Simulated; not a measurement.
# A computed series for MoTe2: response to strain

Start from MoTe$_{2}$ in the 2H-MoS2 type structure (space group P6_3/mmc, No. 194; a = 3.497 Å, c = 13.697 Å; layered, stacked along the Cartesian z axis). Axes: x lies along a and z along c of the hexagonal cell.

Strains are applied to the cell and any free atomic positions relax.

Level of theory: PBE-D3(BJ) (PAW; 420 eV plane waves; spin-orbit coupling left out), earlier PAW set.

Notes on the quantities. energy relative to the base: free energy F.

| variant | width of the top valence band | band gap | smallest direct gap | energy relative to the base | volume per atom |
|---|---|---|---|---|---|
| base | 1.03 eV | 0.60 eV | 1.03 eV | 0 meV/atom | 24.17 Å³ |
| isotropic strain −2.54 % | 1.14 eV | 0.33 eV | [?] | +25 meV/atom | 22.38 Å³ |
| isotropic strain −1.26 % | [?] | 0.48 eV | 0.86 eV | +5.8 meV/atom | 23.27 Å³ |
| isotropic strain −0.62 % | 1.06 eV | [?] | [?] | +1.4 meV/atom | 23.73 Å³ |
| tensor shear ε_yz = −0.45 % | – | 0.60 eV | 1.03 eV | +0.2 meV/atom | 24.17 Å³ |

Problem. Complete the table.

Solution. 
- isotropic strain −2.54 %, smallest direct gap: 0.68 eV
- isotropic strain −1.26 %, width of the top valence band: 1.05 eV
- isotropic strain −0.62 %, band gap: 0.55 eV
- isotropic strain −0.62 %, smallest direct gap: 0.95 eV

With Te present, leaving out spin-orbit coupling can change the band edges. No phonon test of stability was made. The program warned that a D3 coordination switch lies within reach, so dispersion energies are less smooth here.
